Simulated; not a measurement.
# Response to strain in Ag

Consider Ag in the fcc (Cu type) structure (space group Fm-3m, No. 225; a = 4.1489 Å; relaxed with 0.1 eV smearing). Axes: x, y, z lie along the cube axes.

Strains are applied to the cell and any free atomic positions relax; under biaxial strain the out-of-plane vector relaxes too.

Levels (PAW, earlier PAW set): PBE (420 eV, spin-orbit coupling left out); PBEsol (420 eV, spin-orbit coupling left out).

The base cell above is that of PBE; each level relaxes its own structures.

Notes on the quantities. energy relative to the base: free energy F.

| case | energy relative to the base, PBE | energy relative to the base, PBEsol |
|---|---|---|
| biaxial strain +2.01 %, plane normal [001], relaxed out of plane | +2.8 meV/atom | (withheld) |
| biaxial strain +3.69 %, plane normal [110], relaxed out of plane | +20 meV/atom | +25 meV/atom |
| isotropic strain +1.24 % | +6.6 meV/atom | +8.1 meV/atom |
| uniaxial strain ε_xx = +0.99 % | +0.6 meV/atom | +0.7 meV/atom |
| uniaxial strain ε_yy = −0.86 % | +0.5 meV/atom | (withheld) |

Question: Some entries are withheld; estimate them.

Answer: 
- biaxial strain +2.01 %, plane normal [001], relaxed out of plane, energy relative to the base, PBEsol: +3.4 meV/atom
- uniaxial strain ε_yy = −0.86 %, energy relative to the base, PBEsol: +0.6 meV/atom

The two levels differ by at most about 5.1 meV/atom. They put the cases in the same order.

A biaxial case was relaxed in a doubled cell and then solved in the primitive one. Stability against distortions was not tested.
